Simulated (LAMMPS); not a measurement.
Twist boundaries about [110] in Al (fcc) at 0 K, each the lowest of many starting structures.

Model: classical force field (static), pair style eam/fs, file AlFe_mm.eam.fs, run in LAMMPS.

```tsv
rotation (°)	energy	Σ	excess volume	plane
38.9	0.546 J/m²	9	0.46 Å	(110)
70.5	0.441 J/m²	3	0.17 Å	(110)
109	0.441 J/m²	3	0.17 Å	(110)
141	0.546 J/m²	9	0.46 Å	(110)
```

Caution: the potential EAM-type AlFe_mm.eam.fs is made for dilute Fe in Al.

Caution (rows 38.9; 141): the lowest energy was reached by under three starts, so a lower structure may have been missed.
